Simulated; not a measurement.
Rock-salt GaN (model structure): lattice constant a by level of theory

No measured value is used here.

| level (code) | value (Å) |
|---|---|
| LDA | 4.181 |
| PBE | 4.268 |
| PBEsol | 4.220 |
| PBE-D3(BJ) | 4.234 |
| PBE-D4 | 4.220 |
| rVV10 | 4.303 |
| r²SCAN | 4.217 |
| HSE06 | 4.209 |

K meshes differ between the levels. The program's density-functional and Hartree–Fock values are scalar-relativistic unless marked +SOC, with PAW data made under PBE.

A model structure was made by putting elements into a prototype or built by hand; it is no filed structure, need not be a known phase, and can be a saddle point held by its symmetry.

The program is a quantum-chemistry and plane-wave code.
